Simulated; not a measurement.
Ti on the Al site + N vacancy (Ti_Al+V_N) in wurtzite AlN (the name describes the start): one set of geometries, relaxed with PBE, evaluated (PAW, plane waves to 420 eV, 500 eV under r2SCAN) with PBE, r2SCAN.

Cell and caveats: 96-site cell; 2×2×2 shifted k-points; start: the Al site; N 1.91 Å away, along c; charged states image-corrected; no Hubbard U; energies good to tenths of an eV; relaxed from one start, so a lower configuration may exist; flagged in the runs: a host whose relaxation on this sampling wasn't shown to rest, a strain field that reaches the edge of the cell.

| quantity | PBE | r2SCAN |
|---|---|---|
| host gap (eV) | 4.03 | [?] |
| ε(+1/0) above the VBM (eV) | 2.18 | [?] |
| largest moment on one atom at charge +1 (μB) | 0.40 | [?] |
| neutral formation energy against fcc Al, N2 molecule in a box, hcp Ti (eV) | 5.53 | [?] |
| largest moment on one atom at charge 0 (μB) | 0.70 | [?] |

**Question.** Given the lower rungs, what does r2SCAN give?

**Answer.** 
- host gap (eV), r2SCAN: 4.67
- ε(+1/0) above the VBM (eV), r2SCAN: 2.38
- largest moment on one atom at charge +1 (μB), r2SCAN: 0.44
- neutral formation energy against fcc Al, N2 molecule in a box, hcp Ti (eV), r2SCAN: 6.06
- largest moment on one atom at charge 0 (μB), r2SCAN: 0.75

The program is a code for electronic structure.
